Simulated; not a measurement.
**BeTe under a change: uniaxial strain ε_zz = −3.00 %**

The parent structure is BeTe in the zinc blende structure (space group F-43m, No. 216; a = 5.6635 Å). Axes: x, y, z lie along the cube axes.

Now apply this change: uniaxial strain ε_zz = −3.00 %, all other strain components held at zero, atoms relaxed at fixed cell.

The values are results of PBE, no SOC, not measurements. k-mesh 10×10×10 (Γ-centred); smearing 0.05 eV (Fermi–Dirac).

```csv
quantity,base,changed,shift
volume per atom,22.71 Å³,22.03 Å³,-0.68 Å³
space group,F-43m (No. 216),I-4m2 (No. 119),–
shortest interatomic distance,2.452 Å,2.428 Å,-0.024 Å
energy relative to the base (free energy F),0 meV/atom,+6.3 meV/atom,+6.3 meV/atom
band gap,2.03 eV,1.71 eV,-0.314 eV
gap character,–,"indirect, Γ → M",–
smallest direct gap,3.64 eV,3.48 eV,-0.165 eV
electron mass,"1.9 mₑ along k, 0.26 mₑ across (at X)","2.0 mₑ along k, 0.27 mₑ across (at X)",–
hole mass,–,"0.20 mₑ along z, 0.32 mₑ across (at Γ)",–
"valence-band top at Γ (three highest levels, from the VBM)","0.00, 0.00, 0.00 eV","0.00, -0.16, -0.16 eV",–
"stress (xx, yy, zz, yz, xz, xy; compression positive)",–,"(1.24, 1.24, 3.01, 0.00, 0.00, 0.00) GPa",–
```

Final structure:

```
BeTe
1.0
    0.00000     2.83176     2.74680
    2.83176     0.00000     2.74680
    2.83176     2.83176     0.00000
Be Te
1 1
Direct
  0.00000   0.00000   0.00000
  0.25000   0.25000   0.25000
```

Cost of the whole job for the changed cell (relaxation, final SCF and bands): roughly 18 core-seconds.

With Te present, leaving out spin-orbit coupling can change the band edges. Masses are band curvatures over ±0.01 Å⁻¹ around the edge. Along k means along the line from Γ to the band edge. Whether these cells are dynamically stable was not tested. Labels are those of the standard path for the cell's own space group.
